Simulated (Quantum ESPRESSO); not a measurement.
# Sensitivity of a calculation on KNbO₃ (Pm-3m, 5 atoms in the cell) to its settings

```yaml
crystal:
  lattice:
    - [4.05940, 0.00000, 0.00000]
    - [0.00000, 4.05940, 0.00000]
    - [0.00000, 0.00000, 4.05940]
  atoms:
    - { symbol: K, position: [0.00000, 0.00000, 0.00000] }
    - { symbol: Nb, position: [0.50000, 0.50000, 0.50000] }
    - { symbol: O, position: [0.00000, 0.50000, 0.50000] }
    - { symbol: O, position: [0.50000, 0.00000, 0.50000] }
    - { symbol: O, position: [0.50000, 0.50000, 0.00000] }
```

Base run A: PBE, PseudoDojo standard norm-conserving (PBE) pseudopotentials run with Quantum ESPRESSO, self-consistent single point.

Its settings: ecutwfc = 85 Ry; occupations = fixed; potentials = {K: K.upf, Nb: Nb.upf, O: O.upf}; K_POINTS = automatic 8 8 8 0 0 0; nbnd = 22; conv_thr = 1e-10 Ry.

This is the cubic high-temperature phase, held at its ideal positions without the ferroelectric displacements of the ground state. The starting cell comes from a database of computed structures (which also holds hypothetical and non-ambient phases and stackings), without a prior relaxation at this level. Its lattice was rescaled by a random factor within 2.5 % of one. In the base run, with a pressure of about -4 GPa the cell is away from its equilibrium volume at this level.

ΔF is the free energy per atom less that of run A. A dash stands where there is no value to compare (another energy zero or no entropy term, no result, no spin, no clean gap, or a mesh too coarse for one). Total energies depend on the potentials, the functional and any Hubbard or dispersion term, so they are compared only between runs that share all of them.

Runs:
- B: conv_thr: 1e-10 Ry → 7.3e-07 Ry
- C: ecutwfc: 85 Ry → 98 Ry
- D: lattice scaled by 0.985; ecutwfc: 85 Ry → 51 Ry
- E: nbnd: 22 → 52
- F: HUBBARD: default → atomic; U Nb-4d 5 eV [PBE+U]
- G: conv_thr: 1e-10 Ry → 1e-09 Ry
- H: mixing_ndim: default → 6
- I: ecutwfc: 85 Ry → 40 Ry; pseudopotentials: {K: K.upf, Nb: Nb.upf, O: O.upf} → {K: k_pbe_v1.4.uspp.F.UPF, Nb: nb_pbe_v1.uspp.F.UPF, O: o_pbe_v1.2.uspp.F.UPF}; ecutrho: default → 320 Ry

| run | ΔF (meV/atom) | pressure (GPa) | gap on the mesh (eV) |
|---|---|---|---|
| A | 0.00 | -4.33 | 1.479 |
| B | 0.00 | -4.33 | 1.477 |
| C | -0.15 | -4.31 | 1.479 |
| D | 423.1 | -23.52 | 1.538 |
| E | 0.00 | -4.33 | 1.479 |
| F | – | -5.40 | 1.627 |
| G | 0.00 | -4.33 | 1.479 |
| H | 0.00 | -4.33 | 1.479 |
| I | – | -4.59 | 1.480 |

Run D against A: Compression alone would raise the pressure. Its fall to -23.52 GPa is an artefact of the 51 Ry cutoff, which is too low for these potentials and also spoils the energy difference.

Run F against A: The pressure goes from -4.33 to -5.40 GPa and the gap on the mesh goes from 1.479 to 1.627 eV.

Run I against A: The pressure goes from -4.33 to -4.59 GPa and the gap on the mesh moves little (1.479 to 1.480 eV).

Run H against A: The free energy stays essentially unchanged (within 1 meV/atom), the pressure stays at -4.33 GPa and the gap on the mesh stays at 1.479 eV.
